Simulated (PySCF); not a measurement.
PySCF 2.14.0, CAM-B3LYP/def2-svpd: F[Si]1(F)C=CC1, 10 atoms. The geometry is a generated start, not checked to be a minimum at this level.

```
Quantity                                   Value
-------------------  ---------------------------
task                                      energy
method                                 cam-b3lyp
basis                                  def2-svpd
two-electron scheme  exact four-centre integrals
mf.init_guess                    minao (default)
mf.DIIS                          CDIIS (default)
mf.diis_space                        8 (default)
mf.grids.level                       3 (default)
basis functions                              162
grid points                               129296
```

```xyz
10

F      2.0862    -0.6686    -1.0628
Si     1.1490    -0.2483     0.1471
F      1.8588    -0.1648     1.5641
C     -0.4627    -1.1364     0.1779
C     -1.2250    -0.0503    -0.0964
C     -0.1362     1.0461    -0.2124
H     -0.7161    -2.1769     0.3555
H     -2.3104     0.0408    -0.2078
H     -0.1967     1.8452     0.5336
H     -0.0468     1.5131    -1.1987
```

The reference run uses exact four-centre integrals. Each setting ran once; only counts and results are compared.

Settings tried, all else as in the reference:
- mol.max_memory = 200 MB, mf.direct_scf_tol = 1e-07, mf.conv_tol = 1e-06 Hartree
- mol.max_memory = 200 MB, mf.direct_scf_tol = 1e-09
- mol.max_memory = 200 MB, mf.direct_scf_tol = 1e-10
- mol.max_memory = 200 MB, mf.direct_scf_tol = 1e-08, mf.conv_tol = 1e-06 Hartree

Sort the settings: which keep to the reference within 1.0 meV/atom in energy, and which don't?

Within it: mol.max_memory = 200 MB, mf.direct_scf_tol = 1e-10; mol.max_memory = 200 MB, mf.direct_scf_tol = 1e-09; mol.max_memory = 200 MB, mf.direct_scf_tol = 1e-08, mf.conv_tol = 1e-06 Hartree; mol.max_memory = 200 MB, mf.direct_scf_tol = 1e-07, mf.conv_tol = 1e-06 Hartree. No setting lies outside.

```json
[
 {"setting": "mol.max_memory = 200 MB, mf.direct_scf_tol = 1e-10", "energy against the reference": "under 0.001 meV/atom"},
 {"setting": "mol.max_memory = 200 MB, mf.direct_scf_tol = 1e-09", "energy against the reference": "under 0.001 meV/atom"},
 {"setting": "mol.max_memory = 200 MB, mf.direct_scf_tol = 1e-08, mf.conv_tol = 1e-06 Hartree", "energy against the reference": "+0.0016 meV/atom"},
 {"setting": "mol.max_memory = 200 MB, mf.direct_scf_tol = 1e-07, mf.conv_tol = 1e-06 Hartree", "energy against the reference": "+0.044 meV/atom"}
]
```

Total energies are compared; such shifts often cancel in part in energy differences. The small max_memory forces a fully direct SCF, where direct_scf_tol acts on all two-electron integrals; the reference holds the full-range integrals in memory and computes only the long-range exchange of CAM-B3LYP directly. Also tried and not ranked: mol.max_memory = 200 MB, mf.direct_scf_tol = 1e-08 (ended without SCF convergence in 50 cycles); mol.max_memory = 200 MB, mf.direct_scf_tol = 1e-11 (same energy as a listed run); mol.max_memory = 200 MB, mf.direct_scf_tol = 1e-12 (same energy as a listed run); mol.max_memory = 200 MB (same energy as a listed run); mol.max_memory = 200 MB, mf.direct_scf_tol = 1e-06, mf.conv_tol = 1e-06 Hartree (ended without SCF convergence in 50 cycles). The tolerance is a choice made for this comparison.
